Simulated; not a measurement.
For 1T (CdI2-type) NiTe2 (model structure), PBE-D4 (PAW) gives:

* **lattice constant a**: 3.843 Å
* **c axis length**: 5.125 Å

What does r²SCAN+rVV10 (PAW) give for the same quantities?


- lattice constant a: 3.845 Å (is nearly the same)
- lattice parameter c: 5.304 Å (grows by 3.5 %)

Changes are worked out from the printed values.

Unless a cell is named, each level is at its own relaxed cell (PBE-D4 21.85, r²SCAN+rVV10 22.64 Å³/atom).

The crystal itself was run without spin with PBE-D4; a magnetic state was not tried in these runs.

The program's density-functional and Hartree–Fock values are scalar-relativistic unless marked +SOC, with PAW data made under PBE.

A model structure was made by putting elements into a prototype or built by hand; it is no filed structure, need not be a known phase, and can be a saddle point held by its symmetry.
